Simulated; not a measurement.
The parent structure is BeS in the zinc blende structure (space group F-43m, No. 216; a = 4.8761 Å). Axes: x, y, z lie along the cube axes.

The values are results of PBE (PAW; 420 eV plane waves; no spin-orbit coupling), not measurements.

Strains are applied to the cell and any free atomic positions relax; under biaxial strain the out-of-plane vector relaxes too.

One change was made to it. Results:

The valence-band top at Γ (three highest levels, from the VBM) goes from 0.00, 0.00, 0.00 eV to 0.00, -0.09, -0.09 eV; the pressure (mean of the normal stresses, compression positive) goes from zero to -11.0 kbar; the band gap falls by 0.121 eV to 3.02 eV.

**Question.** What was done to the base?
A. biaxial strain −3.00 %, plane normal [001], relaxed out of plane
B. biaxial strain +3.00 %, plane normal [001], relaxed out of plane
C. biaxial strain +1.00 %, plane normal [001], relaxed out of plane
D. biaxial strain −1.50 %, plane normal [001], relaxed out of plane
E. biaxial strain −1.00 %, plane normal [001], relaxed out of plane

**Answer.** C, biaxial strain +1.00 %, plane normal [001], relaxed out of plane. For comparison, the valence-band top at Γ in the other runs: biaxial strain −3.00 %, plane normal [001], relaxed out of plane gives 0.00, 0.00, -0.32 eV; biaxial strain +3.00 %, plane normal [001], relaxed out of plane gives 0.00, -0.25, -0.25 eV; biaxial strain −1.00 %, plane normal [001], relaxed out of plane gives 0.00, 0.00, -0.10 eV; biaxial strain −1.50 %, plane normal [001], relaxed out of plane gives 0.00, 0.00, -0.15 eV.

Whether these cells are dynamically stable was not tested.
